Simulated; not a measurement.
A computed series for KTaO3: alloy series

Start from KTaO3 in the cubic perovskite structure (space group Pm-3m, No. 221; a = 3.9893 Å).

The other end (x = 1) is KLuO$_{3}$ in the cubic perovskite structure (space group Pm-3m, No. 221; ferromagnetic; a model cell, its experimental status unchecked): 15.90 Å³/atom, gap zero; this end may not be an ambient phase.

Lu replaces a fraction x of Ta; each row is one arrangement (x, atoms in the cell, starting space group or random), fully relaxed.

Calculations: Kohn–Sham DFT with the r2SCAN functional, run with PAW and 500 eV plane waves, no spin-orbit coupling, earlier PAW set.

Notes on the quantities. mixing energy: to 0.01 eV only: unlike meshes or grids; against an end that may be hypothetical; deviation of the volume from the linear: Vegard-type) interpolation.

```tsv
variant	mixing energy	deviation of the volume from the linear	largest site moment
base	–	–	0.00 μB
x(Lu) = 0.5, 10 atoms, P4/mmm (arrangement A)	+0.02 eV/atom	-0.9 %	0.52 μB
x(Lu) = 0.5, 10 atoms, P4/mmm (arrangement B)	-0.01 eV/atom	+0.2 %	0.43 μB
x(Lu) = 0.5, 10 atoms, Fm-3m	…	…	…
```

Problem. Some entries are withheld; estimate them.

Solution. 
- x(Lu) = 0.5, 10 atoms, Fm-3m, mixing energy: -0.04 eV/atom
- x(Lu) = 0.5, 10 atoms, Fm-3m, deviation of the volume from the linear: +1.5 %
- x(Lu) = 0.5, 10 atoms, Fm-3m, largest site moment: 0.32 μB

The magnetic state is the one reached from the starting moments; the real material's order can differ, and small cells can't hold many antiferromagnetic ones. These are small ordered cells, not random alloys; other orderings at the same x differ. Spin-orbit coupling, missing from the scalar runs, can matter with Ta. Whether these cells are dynamically stable was not tested. No Hubbard U is applied, and correlation can decide whether such a compound is a metal.
